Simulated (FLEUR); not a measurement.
## Equation of state of zinc-blende BN (space group 216): energy against volume (FLEUR, LDA)

```yaml
crystal:
  lattice:
    - [0.00000, 1.73720, 1.73720]
    - [1.73720, 0.00000, 1.73720]
    - [1.73720, 1.73720, 0.00000]
  atoms:
    - { symbol: B, position: [0.00000, 0.00000, 0.00000] }
    - { symbol: N, position: [0.75000, 0.75000, 0.75000] }
```

Computed with LDA (Perdew-Zunger), all-electron FLAPW (FLEUR), scalar-relativistic valence (FLEUR). Settings: Kmax = 5.24 1/bohr; GmaxXC = 15.7 1/bohr; xcFunctional = pz; jspins = 1; l_soc = F; mode = hist; fermiSmearingEnergy = 0.00036749 Htr; mesh (inpgen div1-3) = 16 16 16; inpgen gamma flag = true; Gmax = 15.7 1/bohr; numbands = 0; maxIterBroyd = 25; imix = Anderson; alpha = 0.05; precondParam = 0; minDistance = 1e-05 me/bohr^3. The cell above is the first row's. The rows scale it uniformly. In all rows fractional positions and the k mesh are held. E is the free energy at the stated smearing, counted from the lowest row.

| V (Å^3/atom) | E (meV/atom) |
|---|---|
| 5.243 | ? |
| 5.357 | 38.38 |
| 5.471 | 18.65 |
| 5.585 | 6.05 |
| 5.699 | 0.14 |
| 5.812 | 0.00 |
| 5.926 | 5.34 |
| 6.040 | 15.69 |
| 6.154 | 30.28 |

Q: Using the third-order Birch-Murnaghan form, a cubic in V^(-2/3), estimate the missing E at V = 5.243 from the other rows, showing the fit.

A: With u = V^(-2/3) - 0.312, the rows have u = 0.014627, 0.010074, 0.005676, 0.001425, -0.002650, -0.006631, -0.010485, -0.014220. Least squares gives E = -0.554 + 218.52·u + 167559·u² - 31753·u³. Residuals (row less fit): -0.012, 0.030, -0.029, 0.042, -0.044, -0.034, 0.078, -0.032; standard error 0.059 (degrees of freedom: 4). Its minimum lies at u = -0.000652, so V0 = (0.311348)^(-3/2) = 5.756. There d²E/du² = 335200 and d³E/du³ = -190500, so B0 = (4/9) × 5.756^(-7/3) × 335200 × 0.160218 = 402 GPa (the last factor turns the table's units into GPa), and B0' = 4 + (2/3) × 0.311348 × (-190500)/335200 = 3.9. At the withheld row, u = 0.019345, so E = -0.554 + 218.52 × 0.019345 + 167559 × 0.019345² - 31753 × 0.019345³ = 66.149 meV/atom. The calculation gives 65.96 meV/atom, 0.189 meV/atom below the prediction (0.3 % of the range of E in the table). The row lies outside the fitted rows, so this is an extrapolation. From the scatter of the fitted rows alone, a prediction at this place has a standard error of 0.174 meV/atom, so the miss is 1.1 times that.

Carrying the step between the two nearest rows on in a straight line would have given 58.11, off by 7.85; series whose last step already gives the withheld value aren't shown. The scan was laid around a cell of about the measured size, scaled by a guess for this functional. The runs keep the symmetry of the cell, so they don't test it for distortions. Values depend on the basis (sphere radii, cutoffs, local orbitals), which need not be converged. Cutoffs and mesh are single choices, not tested for convergence of this quantity. Series with a scatter that would blur these digits, or in which a gap closes, are not shown. Nor are scans whose minimum lies at an end fitted in this form.
